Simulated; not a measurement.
## TiC: biaxial strain −3.00 %, plane normal [001], relaxed out of plane

Base system: TiC in the rock salt structure (space group Fm-3m, No. 225; a = 4.3331 Å; relaxed with 0.1 eV smearing). Axes: x, y, z lie along the cube axes.

One thing is altered: biaxial strain −3.00 %, plane normal [001], relaxed out of plane (Cartesian); in-plane vectors clamped, the third vector and the atoms free.

All numbers come from PBE/PAW, no SOC. k-mesh 23×23×23 (Γ-centred); smearing 0.1 eV (Fermi–Dirac).

| quantity | base | changed | shift |
|---|---|---|---|
| space group | Fm-3m (No. 225) | I4/mmm (No. 139) | – |
| shortest interatomic distance | 2.167 Å | 2.102 Å | -0.065 Å |
| energy relative to the base (free energy F) | 0 meV/atom | +36 meV/atom | +36 meV/atom |
| band gap | zero | zero | – |
| out-of-plane strain | – | +1.52 % | – |
| ratio −ε⊥/ε∥ | – | 0.51 | – |

Final structure (turned so that z lies along the plane normal):

```yaml
crystal:
  lattice:
    - [2.97203, 0.00000, 0.00000]
    - [0.00000, 2.97203, 0.00000]
    - [1.48602, -1.48602, 2.19954]
  atoms:
    - { symbol: Ti, position: [0.00000, 0.00000, 0.00000] }
    - { symbol: C, position: [0.50000, 0.50000, 0.00000] }
```

Whether these cells are dynamically stable was not tested. All final runs are without spin polarisation.
